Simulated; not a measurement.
Base system: a 16-atom supercell of NaCl in the rock salt structure (space group Fm-3m, No. 225; a = 5.6955 Å) at its relaxed geometry.

(Cell as relaxed with PBE.)

Levels (PAW): PBE (420 eV, no spin-orbit coupling); r2SCAN (500 eV, scalar-relativistic without spin-orbit coupling).

Each level relaxes its own structure.

It is then changed as follows: a neutral Eu on a Na site, atoms relaxed at fixed cell, starting from a slightly rattled geometry.

```csv
quantity,PBE,r2SCAN
largest displacement of a host atom from its site in the perfect cell,0.04 Å,0.07 Å
pressure,2.0 GPa,2.1 GPa
```

PBE's largest displacement of a host atom from its site in the perfect cell lies 0.037 Å below r2SCAN's. Neither level is exact; r2SCAN is the comparison here, not a measurement.

Other magnetic orders, which the real material may have, were not ruled out. The state of the 4f shell was not checked for lower solutions. The cell is small, so the values are those of an ordered compound at a high defect concentration; dilute-limit values will differ. A case with no gap was solved on a k-mesh chosen for an insulator, which is coarse for it. No Hubbard U is applied, and correlation can decide whether such a compound is a metal.
